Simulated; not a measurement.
Starting geometry of a relaxation of a model of amorphous Si16Ge8O48, as a machine-learned potential (CHGNet) left it. It is a model cell: composition and starting density were chosen by hand, and all elements were melted together.

```
GeO6Si2
1.0
   10.11375     0.00000     0.00000
    0.00000    10.11375     0.00000
    0.00000     0.00000    10.11375
Si Ge O
16 8 48
Direct
  0.38020   0.69604   0.18060
  0.85032   0.27114   0.34832
  0.14346   0.90896   0.22198
  0.33079   0.63135   0.90283
  0.16625   0.10426   0.62838
  0.27771   0.13759   0.33337
  0.96140   0.76614   0.37978
  0.22093   0.18111   0.89965
  0.33756   0.43156   0.33804
  0.91429   0.45802   0.68445
  0.99712   0.96254   0.96738
  0.16547   0.88118   0.79960
  0.62898   0.96737   0.70716
  0.86696   0.16938   0.63638
  0.59803   0.35476   0.48146
  0.51679   0.14974   0.92481
  0.67173   0.74439   0.30695
  0.76845   0.71545   0.60631
  0.76754   0.51109   0.04795
  0.55220   0.02868   0.43100
  0.56398   0.44941   0.79517
  0.77619   0.17507   0.07039
  0.05574   0.47484   0.39613
  0.06861   0.45766   0.94311
  0.04288   0.63328   0.33477
  0.74983   0.07202   0.68259
  0.21188   0.54824   0.97217
  0.40408   0.04033   0.34261
  0.69349   0.58624   0.18363
  0.54827   0.28469   0.84572
  0.98313   0.35148   0.29597
  0.07052   0.88387   0.36291
  0.60881   0.13249   0.05663
  0.47866   0.43333   0.41003
  0.20433   0.14669   0.47998
  0.84889   0.31150   0.71195
  0.18480   0.06523   0.22292
  0.69667   0.82154   0.72544
  0.11950   0.28544   0.96799
  0.41274   0.54151   0.79624
  0.36154   0.15991   0.97205
  0.87778   0.18087   0.47763
  0.91732   0.77544   0.53560
  0.81903   0.58439   0.71007
  0.82167   0.15992   0.23473
  0.24156   0.19734   0.73980
  0.66467   0.67398   0.47250
  0.87855   0.06745   0.96953
  0.31096   0.28409   0.27599
  0.60908   0.42335   0.62771
  0.72977   0.37160   0.38710
  0.26742   0.76532   0.83069
  0.57353   0.19603   0.48757
  0.54350   0.01833   0.83488
  0.95453   0.46106   0.53155
  0.50158   0.75201   0.26526
  0.15257   0.02385   0.91217
  0.80156   0.33707   0.02320
  0.94195   0.54943   0.02309
  0.20454   0.94855   0.66086
  0.65902   0.53928   0.91038
  0.04949   0.46952   0.77144
  0.21927   0.45263   0.44782
  0.66735   0.93475   0.34488
  0.33103   0.54982   0.23041
  0.01042   0.85414   0.84380
  0.84171   0.77875   0.27353
  0.42067   0.68575   0.02399
  0.03087   0.89560   0.10597
  0.01159   0.10862   0.67272
  0.52181   0.95668   0.58719
  0.25992   0.80427   0.19158
```

The numbers are results of PBE, scalar-relativistic without spin-orbit coupling (plane waves to 420 eV, PAW), not measurements. Sampling: the zone centre alone; Fermi-Dirac width 0.02 eV; no spin polarisation. The cell may change its volume and shape.

Neighbours within Si-Si 2.60 Å, Si-Ge 2.70 Å, Si-O 1.98 Å, Ge-Ge 2.81 Å, Ge-O 2.12 Å, O-O 1.58 Å count as bonded. Two cations that share two anions don't count as bonded, nor two that share one unless they lie closer than Si-Si 2.38 Å, Si-Ge 2.47 Å, Ge-Ge 2.57 Å.

Question: What does the relaxation do?

Answer: The energy falls by 24 meV/atom in 14 steps, and the largest force component goes from 0.36 to 0.028 eV/Å. The calculation finished and met its thresholds. The volume changes by +3.7 %, to 1073.2 Å³ (the energy change holds a step of up to some meV/atom where a fresh plane-wave basis is taken at the new cell). Stress components of up to 0.1 GPa stay. Mean coordination at one set of cut-offs (metal atoms count anions alone where O, N, F or Cl are present): Si 4.00 to 4.00, Ge 4.12 to 4.12, O 2.02 to 2.02.

Question: Which 12 atoms move most, and how (Å, apart from the cell's own change and a common shift)?

Answer: 
```
atom     dx     dy     dz
----  -----  -----  -----
O55    0.49  -0.36   0.21
O27   -0.20   0.38  -0.14
O32   -0.36  -0.06  -0.19
O72   -0.15  -0.26   0.25
O67   -0.13  -0.34  -0.11
O44   -0.03   0.00  -0.38
O52    0.25   0.20   0.13
O29   -0.30  -0.09  -0.16
O39    0.09   0.31   0.10
O37   -0.02  -0.14   0.31
O65    0.15  -0.26  -0.11
O62   -0.27  -0.01   0.14
```
